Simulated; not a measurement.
**Response to strain in WSi2**

Take WSi2 (space group I4/mmm, No. 139; a = 3.229 Å, c = 7.870 Å; relaxed with 0.1 eV smearing) as the base. Axes: x, y, z lie along a, b, c of the conventional cell.

Strains are applied to the cell and any free atomic positions relax; under biaxial strain the out-of-plane vector relaxes too; under stress the whole cell relaxes.

Computed with Kohn–Sham DFT with the PBE functional, run with PAW and 420 eV plane waves, scalar-relativistic without spin-orbit coupling, earlier PAW set.

Notes on the quantities. energy relative to the base: free energy F.

```csv
change,volume per atom,energy relative to the base
base,13.68 Å³,0 meV/atom
"biaxial strain −1.64 %, plane normal [001], relaxed out of plane",13.32 Å³,+12 meV/atom
"biaxial strain +0.53 %, plane normal [001], relaxed out of plane",(withheld),(withheld)
"uniaxial stress, 8 GPa tension along z",13.84 Å³,+6.2 meV/atom
"uniaxial stress, 8 GPa compression along x",13.51 Å³,+7.0 meV/atom
"uniaxial stress, 0.5 GPa compression along z",13.67 Å³,0.0 meV/atom
```

Complete the table.


- biaxial strain +0.53 %, plane normal [001], relaxed out of plane, volume per atom: 13.80 Å³
- biaxial strain +0.53 %, plane normal [001], relaxed out of plane, energy relative to the base: +1.2 meV/atom

Stability under load was not tested beyond the relaxation. The final runs are not spin-polarised.
